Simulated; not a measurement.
Functionals compared on the (113) surface of diamond, started unpaired (0 pairs of surface atoms bonded) and without caps; one C–C bond then formed in the relaxation (bottom of the slab: one pair of surface atoms bonded from the start, H on every dangling bond left, free), in the program (plane waves, PAW). The structure was relaxed with PBE; the other rows are single points on it. Cutoff 420 eV (500 eV for r2SCAN).

Slab: 44 atoms, 10.9 Å thick at the start with caps and adatoms (thin: gaps and levels are the slab's own); k 5x6x1, smearing 0.025 eV, dipole-corrected; 8 atoms held, the rest relaxed; no symmetry held; no spin, no spin-orbit, no U. In PBE it is, or lies within 0.01 eV a 1x1 cell of, the lowest of the 2 structures of its composition computed so far; larger cells were not tried. These notes are the PBE run's.

| functional | gap of the slab on its k-mesh (eV) | highest filled level below the top vacuum level (eV) | rough cost of the single point |
|---|---|---|---|
| PBE | 1.78 | 6.04 | – |
| r2SCAN | ? | ? | about 4 core-minutes (a rough figure) |

Complete the blanks.


- r2SCAN, gap of the slab on its k-mesh (eV): 1.95
- r2SCAN, highest filled level below the top vacuum level (eV): 6.23

The program is an electronic-structure code.
